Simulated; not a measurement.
A run: GaS with a change (holes 1.0×10^22 cm⁻³); the program, r2SCAN+rVV10, PAW, cutoff 500 eV, no SOC.

Input:

Input:
```yaml
crystal:
  lattice:
    - [3.579321057, 0, 0]
    - [-1.7896605285, 3.0997829636, 0]
    - [0, 0, 15.56521012]
  atoms:
    - { symbol: Ga, position: [0.3333333333, 0.6666666667, 0.1717070562] }
    - { symbol: Ga, position: [0.6666666667, 0.3333333333, 0.6717070562] }
    - { symbol: Ga, position: [0.6666666667, 0.3333333333, 0.8282929438] }
    - { symbol: Ga, position: [0.3333333333, 0.6666666667, 0.3282929438] }
    - { symbol: S, position: [0.3333333333, 0.6666666667, 0.6028627176] }
    - { symbol: S, position: [0.6666666667, 0.3333333333, 0.1028627176] }
    - { symbol: S, position: [0.6666666667, 0.3333333333, 0.3971372824] }
    - { symbol: S, position: [0.3333333333, 0.6666666667, 0.8971372824] }
basis: { ecutwfc: 500, ecutrho_ratio: 4, xc_grid: 4, fft_grid_basis: typed }
kpoints: { mp_grid: { grid: [15, 15, 3] } }
hamiltonian:
  xc: r2scan
  dispersion: rvv10
  pseudopotentials: { kind: paw }
total_charge: 1.726978
scf: { occupations: { method: fermi_dirac, width: 0.0259 }, convergence: { dr2_threshold: 0.0000000008 } }
relax: { f_tol: 0.005, max_steps: 30 }
output: { forces: true, stress: true }
checkpoint: { write: state.ck, write_every: 1000 }
```

Output (explanatory and most iteration lines left out):

```
Relaxation: its limit of steps is 30 (relax.max_steps)
Pseudopotential: Ga, paw, valence charge 13
Pseudopotential: S, paw, valence charge 6
Crystal: 8 atoms, lattice volume = 172.698 Å³
Basis set: ecut = 500 eV, 4449 PW (Γ), exchange–correlation on 108×108×480 points (64 copies of the dense FFT grid, shifted against one another)
Bands: 46, of which v1, the nominal top of the filled ones, is band 37 counted from 1 (36 counted from 0)
Symmetry: 24 space group operations
Space group: P63/mmc (ITA 194), of the structure as read, at distance tolerance 5.6e-5 Å
k-points: 54 of 675
Functional: x = r2scan, c = r2scan + rvv10(b = 11.95, C = 0.0093); τ floored in thin density (d = 2e-4 eV/Å³)
SCF iter   1: F=—  HF=-18797.291081 eV  |F-HF|=—  |Δ(HF+E_count)|=         —  Δρ=8.18e-2  dr2=1.42e1  dr2_τ=1.07e-1  ethr=1.77e-3  ⟨swp⟩=7.1  Hψ=9955  notcnv=0  defer=3
SCF iter   2: F=—  HF=-18795.317503 eV  |F-HF|=—  |Δ(HF+E_count)|=    1.97e0  Δρ=6.38e-2  dr2=5.00e0  dr2_τ=9.64e-2  ethr=1.77e-3  ⟨swp⟩=4.0  Hψ=7559  notcnv=0  defer=191
SCF 1 converged in 11 iterations: F = -18792.586212 eV  dr2 = 3.72e-10
relax step   1: F+E_penalty+E_count = -18792.58621237 eV  Δ(F+E_penalty+E_count) = +0.000e0 eV  max|allowed force component| = 1.524e0 eV/Å  Δτ_max = 0.0000 Å  (11 SCF iters, accepted)
Crystal: 8 atoms, lattice volume = 172.698 Å³
SCF iter   1: F=—  HF=-18792.807804 eV  |F-HF|=—  |Δ(HF+E_count)|=         —  Δρ=1.21e-2  dr2=1.62e-1  dr2_τ=6.95e-2  ethr=2.20e-4  ⟨swp⟩=1.0  Hψ=8184  notcnv=0  defer=204
SCF iter   2: F=—  HF=-18792.867491 eV  |F-HF|=—  |Δ(HF+E_count)|=   5.97e-2  Δρ=3.96e-3  dr2=2.66e-2  dr2_τ=1.26e-3  ethr=2.18e-4  ⟨swp⟩=3.0  Hψ=4805  notcnv=0  defer=204
SCF 2 converged in 10 iterations: F = -18792.858631 eV  dr2 = 8.06e-11
relax step   2: F+E_penalty+E_count = -18792.85863079 eV  Δ(F+E_penalty+E_count) = -2.724e-1 eV  max|allowed force component| = 4.587e-1 eV/Å  Δτ_max = 0.0512 Å  (10 SCF iters, accepted)
Crystal: 8 atoms, lattice volume = 172.698 Å³
SCF iter   1: F=—  HF=-18792.878535 eV  |F-HF|=—  |Δ(HF+E_count)|=         —  Δρ=7.52e-3  dr2=7.03e-2  dr2_τ=1.60e-2  ethr=3.54e-4  ⟨swp⟩=4.1  Hψ=5950  notcnv=0  defer=210
SCF iter   2: F=—  HF=-18792.889568 eV  |F-HF|=—  |Δ(HF+E_count)|=   1.10e-2  Δρ=2.58e-3  dr2=1.21e-2  dr2_τ=5.80e-4  ethr=9.46e-5  ⟨swp⟩=3.0  Hψ=5436  notcnv=0  defer=210
SCF 3 converged in 10 iterations: F = -18792.885592 eV  dr2 = 2.29e-11
relax step   3: F+E_penalty+E_count = -18792.88559180 eV  Δ(F+E_penalty+E_count) = -2.696e-2 eV  max|allowed force component| = 1.423e-2 eV/Å  Δτ_max = 0.0243 Å  (10 SCF iters, accepted)
Crystal: 8 atoms, lattice volume = 172.698 Å³
SCF iter   1: F=—  HF=-18792.885553 eV  |F-HF|=—  |Δ(HF+E_count)|=         —  Δρ=3.23e-4  dr2=1.63e-4  dr2_τ=1.32e-4  ethr=1.32e-5  ⟨swp⟩=2.3  Hψ=3693  notcnv=0  defer=210
SCF iter   2: F=—  HF=-18792.885639 eV  |F-HF|=—  |Δ(HF+E_count)|=   8.54e-5  Δρ=1.19e-4  dr2=2.22e-5  dr2_τ=1.22e-6  ethr=2.19e-7  ⟨swp⟩=2.0  Hψ=4923  notcnv=0  defer=210
SCF 4 converged in 8 iterations: F = -18792.885648 eV  dr2 = 6.16e-11
relax step   4: F+E_penalty+E_count = -18792.88564776 eV  Δ(F+E_penalty+E_count) = -5.595e-5 eV  max|allowed force component| = 2.067e-3 eV/Å  Δτ_max = 0.0029 Å  (8 SCF iters, accepted)
Crystal: 8 atoms, lattice volume = 172.698 Å³
SCF iter   1: F=—  HF=-18792.885648 eV  |F-HF|=—  |Δ(HF+E_count)|=         —  Δρ=3.02e-7  dr2=6.16e-11  dr2_τ=4.04e-12  ethr=1.00e-12  ⟨swp⟩=2.4  Hψ=9974  notcnv=0  defer=197
SCF iter   2: F=-18792.885648 eV  HF=-18792.885648 eV  |F-HF|=3.64e-12  |Δ(HF+E_count)|=  1.42e-10  Δρ=1.26e-7  dr2=2.34e-11  dr2_τ=5.80e-13  ethr=1.00e-12  ⟨swp⟩=3.9  Hψ=6940  notcnv=0
SCF 5 converged in 2 iterations: F = -18792.885648 eV  dr2 = 2.34e-11
SCF converged after 2 iterations
Free energy (F): -18792.885648 eV
Internal energy: -18792.880273 eV  (E = F + TS)
E sigma→0 (E₀):  -18792.882960 eV
Entropy (-TS):   -0.005375 eV (-0.672 meV/atom)
Fermi energy:    5.154730 eV
--- Forces (eV/Å), atoms counted from 1 ---
  atom   1  Ga    -0.00000000     0.00000000    -0.00118103
  atom   2  Ga    -0.00000000    -0.00000000    -0.00118103
  atom   3  Ga    -0.00000000    -0.00000000     0.00118103
  atom   4  Ga    -0.00000000     0.00000000     0.00118103
  atom   5  S      0.00000000     0.00000000    -0.00206267
  atom   6  S      0.00000000    -0.00000000    -0.00206267
  atom   7  S      0.00000000    -0.00000000     0.00206267
  atom   8  S      0.00000000     0.00000000     0.00206267
--- Stress (GPa, compression-positive) ---
        5.924546       0.000000       0.000000
        0.000000       5.924546       0.000000
        0.000000       0.000000      -0.943348
  P = ⅓ Tr σ = 3.6352 GPa (36.352 kbar)
--- Relaxed structure (4 steps of the walk, 4 accepted, 0 SCFs on fresh bases) ---
  atoms:
    - { symbol: Ga, position: [0.33333333333333326, 0.6666666666666665, 0.16772622411541147] }
    - { symbol: Ga, position: [0.6666666666666666, 0.33333333333333326, 0.6677262241154116] }
    - { symbol: Ga, position: [0.6666666666666666, 0.33333333333333326, 0.8322737758845885] }
    - { symbol: Ga, position: [0.33333333333333326, 0.6666666666666665, 0.3322737758845886] }
    - { symbol: S, position: [0.33333333333333326, 0.6666666666666665, 0.6069036850165725] }
    - { symbol: S, position: [0.6666666666666666, 0.33333333333333326, 0.10690368501657257] }
    - { symbol: S, position: [0.6666666666666666, 0.33333333333333326, 0.39309631498342745] }
    - { symbol: S, position: [0.33333333333333326, 0.6666666666666665, 0.8930963149834275] }
```

Charged cell with a jellium background: band edges are those of the host's band count, energies are not comparable with the neutral cell, and many-body gap narrowing is missing. No phonon test of stability was made. The cell was made from GaS in the beta-GaS type structure (space group P6_3/mmc, No. 194; layered, stacked along the Cartesian z axis) by this change: holes 1.0×10^22 cm⁻³.
